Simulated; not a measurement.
Starting geometry of a relaxation of a model of amorphous B12As12Se36, as a machine-learned potential (CHGNet) left it. It is a model cell: composition and starting density were chosen by hand, and all elements were melted together.

```
CELL_PARAMETERS angstrom
     11.91648     0.00000     0.00000
      0.00000    11.91648     0.00000
      0.00000     0.00000    11.91648
ATOMIC_POSITIONS crystal
  B  0.85732 0.30525 0.07263
  B  0.39997 0.62204 0.10877
  B  0.83892 0.43991 0.84016
  B  0.23671 0.95677 0.69893
  B  0.22366 0.92552 0.84559
  B  0.00133 0.51088 0.32297
  B  0.94735 0.78380 0.25017
  B  0.34627 0.00086 0.30537
  B  0.65611 0.99598 0.57460
  B  0.74797 0.20352 0.91316
  B  0.55441 0.55670 0.39179
  B  0.59170 0.07503 0.37546
  As 0.36728 0.56216 0.82608
  As 0.30037 0.83835 0.25471
  As 0.03710 0.04470 0.30219
  As 0.92777 0.26301 0.23257
  As 0.08485 0.03315 0.85271
  As 0.16725 0.45992 0.58385
  As 0.53944 0.56476 0.62869
  As 0.48790 0.35339 0.61329
  As 0.75697 0.93049 0.79427
  As 0.34562 0.05438 0.79633
  As 0.01402 0.43166 0.80040
  As 0.02456 0.90064 0.14477
  Se 0.23417 0.66696 0.08484
  Se 0.23203 0.79441 0.73758
  Se 0.73508 0.56357 0.78561
  Se 0.59817 0.87520 0.68202
  Se 0.69010 0.28139 0.05644
  Se 0.38467 0.47262 0.18767
  Se 0.56225 0.44614 0.27307
  Se 0.19534 0.53646 0.93968
  Se 0.34517 0.90585 0.44482
  Se 0.68130 0.93041 0.41268
  Se 0.68256 0.60293 0.48387
  Se 0.20336 0.19044 0.89093
  Se 0.10426 0.04033 0.64401
  Se 0.22425 0.11090 0.26291
  Se 0.41231 0.35719 0.79838
  Se 0.34869 0.93212 0.96039
  Se 0.88673 0.45888 0.00509
  Se 0.02433 0.85346 0.38366
  Se 0.90662 0.17204 0.97704
  Se 0.86510 0.41289 0.35947
  Se 0.10955 0.58334 0.43033
  Se 0.42116 0.61756 0.46589
  Se 0.91608 0.62310 0.22313
  Se 0.92479 0.59890 0.72475
  Se 0.74757 0.11264 0.31976
  Se 0.81099 0.04168 0.63521
  Se 0.31807 0.34728 0.49972
  Se 0.82779 0.86620 0.15177
  Se 0.47313 0.75930 0.18734
  Se 0.76134 0.30262 0.77570
  Se 0.54813 0.12270 0.53454
  Se 0.01387 0.33346 0.61007
  Se 0.08815 0.39018 0.23215
  Se 0.47985 0.08602 0.24816
  Se 0.50169 0.59876 0.97203
  Se 0.64807 0.06436 0.89906
```

Method: PBE-D3(BJ), scalar-relativistic without spin-orbit coupling, PAW (unnamed code default set, large-core Se) (plane waves to 420 eV). Sampling: one k-point at (1/4, 1/4, 1/4); Fermi-Dirac width 0.05 eV; no spin polarisation. The cell may change its volume and shape.

Neighbours within B-B 2.08 Å, B-As 2.50 Å, B-Se 2.40 Å, As-As 2.76 Å, As-Se 2.70 Å, Se-Se 2.76 Å count as bonded.

Problem. What does the relaxation do?

Solution. The energy falls by 160 meV/atom in 54 steps, and the largest force component goes from 1.15 to 0.013 eV/Å. The calculation finished and met its thresholds. The volume changes by -13.5 %, to 1463.0 Å³ (the energy change holds a step of up to some meV/atom where a fresh plane-wave basis is taken at the new cell). Stress components of up to 0.0 GPa stay. Mean coordination at one set of cut-offs (metal atoms count anions alone where O, N, F or Cl are present): B 4.00 to 3.83, As 3.08 to 3.08, Se 2.03 to 2.25.

Problem. How do the atoms move (Å, apart from the cell's own change and a common shift)?

Solution. 
```csv
atom,dx,dy,dz
As19,1.20,0.91,1.13
Se27,0.87,1.40,0.85
Se48,1.54,0.68,0.73
Se37,-0.59,-1.55,-0.67
As14,0.23,0.30,-1.68
Se32,0.30,-1.54,0.42
Se42,0.65,-0.59,-1.36
As22,-0.58,0.30,-1.47
Se36,-0.73,-0.48,-1.30
As17,-0.21,-1.14,-0.55
B4,-0.26,-0.65,-1.03
Se44,0.09,-0.88,0.87
Se40,0.09,0.57,-1.05
Se31,0.30,1.11,0.32
B3,-0.22,0.92,0.65
Se54,-0.19,1.08,0.35
Se30,0.09,0.80,0.82
Se56,-0.01,-1.11,-0.11
B11,0.56,0.59,0.72
Se46,0.51,-0.08,0.94
Se35,0.73,0.50,0.58
Se49,-0.48,-0.21,-0.88
Se47,-0.63,-0.44,0.62
As24,-0.23,0.92,-0.20
Se53,0.27,0.51,-0.75
Se45,-0.54,-0.08,0.74
As23,0.48,0.07,0.65
B5,0.09,-0.26,-0.74
Se60,-0.34,0.62,-0.35
B8,-0.50,0.40,0.44
As13,-0.16,-0.74,0.02
Se41,0.57,0.29,0.33
Se34,-0.60,-0.32,-0.15
Se26,0.25,-0.62,-0.09
As20,-0.26,0.32,-0.51
B6,-0.23,-0.30,0.51
As21,-0.32,0.35,0.41
As18,-0.17,-0.55,0.27
B7,-0.23,-0.49,-0.29
Se39,0.31,-0.44,-0.19
As15,-0.47,0.05,0.30
Se38,-0.42,0.27,0.23
Se58,-0.52,0.13,-0.06
Se29,0.10,0.15,0.47
Se51,-0.38,-0.22,-0.23
Se28,-0.26,-0.18,0.37
Se57,0.04,0.26,0.39
B10,-0.11,0.42,0.18
Se59,-0.04,-0.46,-0.07
Se50,0.03,-0.39,-0.13
Se33,-0.30,-0.10,0.23
As16,0.15,-0.08,0.34
Se25,0.21,0.08,-0.31
B12,-0.26,-0.10,-0.24
Se52,0.11,-0.22,-0.26
B2,0.15,0.23,-0.18
Se55,0.30,0.00,-0.11
B9,-0.03,-0.27,-0.13
B1,0.14,0.05,0.24
Se43,-0.08,0.24,-0.07
```
